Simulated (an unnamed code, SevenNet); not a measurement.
For GeTe (alpha phase, R3m, No. 160, 2 atoms in the primitive cell; a and c are those of the hexagonal cell), the machine-learned potential SevenNet-0 (trained on PBE and PBE+U data) gives:

| Item | Result |
|---|---|
| lattice constant a | 4.223 Å |
| lattice parameter c | 11.042 Å |

**Question.** What does r²SCAN in the unnamed code (plane waves, PAW) give for the same quantities?

**Answer.** 
- lattice constant a: 4.188 Å (shrinks by 0.8 %)
- lattice parameter c: 11.057 Å (increases by 0.1 %)

Changes are worked out from the printed values.

Unless a cell is named, each level is at its own relaxed cell (SevenNet-0 28.43, r²SCAN 27.99 Å³/atom).

The unnamed code's density-functional and Hartree–Fock values are scalar-relativistic unless marked +SOC, with PAW data made under PBE.

Alpha GeTe is the compound's known room-temperature phase, a rhombohedrally distorted rock salt.

The unnamed code is a program for electronic structure.
